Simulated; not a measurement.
Start from Al in the fcc (Cu type) structure (space group Fm-3m, No. 225; a = 4.040 Å). Axes: x, y, z lie along the cube axes.

The values are results of plane-wave PAW DFT at the PBE level (unnamed code 420 eV), spin-orbit coupling left out, earlier PAW set, not measurements.

Now apply this change: a free-standing slab of 3 layers (3 atoms, 1 a layer) is cut normal to [111], with 15 Å of vacuum and the in-plane cell held at bulk; forces were under the threshold from the start, so the atoms kept their bulk positions.

Q: Estimate the effect on the excess energy per area of both faces.

A: The excess energy per area of both faces (slab less bulk energy over the cell's area: twice a surface energy) comes out as 1.6 J/m² (uncertain by up to 0.07 J/m²).

The excess energy carries the mismatch between the slab's and the bulk's meshes. Whether these cells are dynamically stable was not tested.
